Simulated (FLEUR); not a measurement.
## Sensitivity of a calculation on CsCl (Fm-3m, 2 atoms in the cell) to its settings

Space group Fm-3m (No. 225); a = 7.0200 Å, b = 7.0200 Å, c = 7.0200 Å, α = 90.00°, β = 90.00°, γ = 90.00°

```
atom  site  symmetry       x       y       z
----  ----  --------  ------  ------  ------
Cs      4a      m-3m  0.0000  0.0000  0.0000
Cl      4b      m-3m  0.5000  0.5000  0.5000
```
(The calculation used a cell of 2 atoms; values per cell refer to that cell.)

Base run A: PBEsol, all-electron FLAPW (FLEUR), scalar-relativistic valence, self-consistent single point.

Its settings: Kmax = 4 1/bohr; GmaxXC = 20 1/bohr; xcFunctional = PBEs; jspins = 1; l_soc = F; mode = hist; fermiSmearingEnergy = 0.00367493 Htr; mesh (inpgen div1-3) = 6 6 6; inpgen gamma flag = true; Gmax = 20 1/bohr; numbands = 0; maxIterBroyd = 15; imix = Anderson; alpha = 0.05; precondParam = 0; minDistance = 1e-05 me/bohr^3; ctail = T; kcrel = 0; coretail_lmax = 0; theta = 0.

The starting cell comes from a database of published, mostly measured structures (it also holds non-ambient and calculated ones), without a prior relaxation at this level. Values depend on the basis (sphere radii, cutoffs, local orbitals), which need not be converged.

ΔF is the free energy per atom less that of run A. 

In an all-electron method the total energy should not depend on the sphere radii; what changes here is the error of basis and core treatment.

Run A gave: gap on the mesh (eV) 4.774; basis size 641.

Runs:
- B: lattice scaled by 0.97; Kmax: 4 1/bohr → 3.1 1/bohr; Gmax: 20 1/bohr → 15.5 1/bohr; GmaxXC: 20 1/bohr → 15.5 1/bohr
- C: Gmax: 20 1/bohr → 8 1/bohr; GmaxXC: 20 1/bohr → 8 1/bohr
- D: numbands: 0 → 21
- E: mtSphere_radius: {Cs: 2.66, Cl: 2.66} bohr → {Cs: 2.13, Cl: 2.13} bohr
- F: Kmax: 4 1/bohr → 3.3 1/bohr; Gmax: 20 1/bohr → 16.5 1/bohr; GmaxXC: 20 1/bohr → 16.5 1/bohr
- G: lmax: {Cs: 7, Cl: 7} → {Cs: 5, Cl: 5}

Question: What does run F change against A?

Answer: The free energy rises by 6.3 meV/atom and the gap on the mesh stays at 4.774 eV.

Question: What does run E change against A?

Answer: The free energy rises by 43.1 meV/atom and the gap on the mesh stays at 4.774 eV.

Question: What does run G change against A?

Answer: The free energy drops by 1.1 meV/atom and the gap on the mesh stays at 4.774 eV.

| run | ΔF (meV/atom) | gap on the mesh (eV) | basis size |
|---|---|---|---|
| A | 0.00 | 4.774 | 641 |
| B | 12.1 | 4.956 | 283 |
| C | 0.15 | 4.774 | 641 |
| D | 0.00 | 4.774 | 641 |
| E | 43.1 | 4.774 | 641 |
| F | 6.3 | 4.774 | 366 |
| G | -1.14 | 4.774 | 641 |
